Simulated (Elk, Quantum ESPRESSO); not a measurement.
An Elk input for a self-consistent single point of PdIn (P1, 2 atoms in the cell) (DFT, PBE, all-electron FP-LAPW, Elk's shipped species files, default APW+lo basis):

```
tasks
  0

xctype
  20

rmtscf
  0.96

swidth
  0.00367493

maxscl
  100

avec
    6.1416099050    0.0000000000    0.0000000000
    0.0000000000    6.1416099050    0.0000000000
    0.0000000000    0.0000000000    6.1416099050

sppath
  './'

atoms
  2
  'In.in'
  1
  0.5085500000  0.5051690000  0.5014000000    0.0 0.0 0.0
  'Pd.in'
  1
  -0.0085500000  -0.0051690000  -0.0014000000    0.0 0.0 0.0

ngridk
  8 8 8
```

Q: Give the Quantum ESPRESSO input for the same structure, mesh, smearing and functional.

A: This is the input that was run; spellings and numerical settings could be chosen otherwise.

```fortran
&CONTROL
    calculation = 'scf'
    prefix = 'run'
    outdir = './out'
    pseudo_dir = './'
    verbosity = 'high'
    tprnfor = .true.
    tstress = .true.
/
&SYSTEM
    ibrav = 0
    nat = 2
    ntyp = 2
    ecutwfc = 85
    occupations = 'smearing'
    smearing = 'fermi-dirac'
    degauss = 0.0073499
/
&ELECTRONS
    conv_thr = 1.0d-9
    mixing_beta = 0.3
/
ATOMIC_SPECIES
In   114.8180  In.upf
Pd   106.4200  Pd.upf
ATOMIC_POSITIONS {crystal}
In    0.508550000    0.505169000    0.501400000
Pd   -0.008550000   -0.005169000   -0.001400000
K_POINTS {automatic}
8 8 8  0 0 0
CELL_PARAMETERS {angstrom}
   3.250000000     0.000000000     0.000000000
   0.000000000     3.250000000     0.000000000
   0.000000000     0.000000000     3.250000000
```

Basis settings and potentials, where a program has them, do not carry over. This input uses DFT, PBE, plane waves, PseudoDojo stringent norm-conserving (PBE) pseudopotentials.

The starting cell has typed, rounded lattice constants, without a prior relaxation at this level. For this run, on top of that: atoms moved at random.
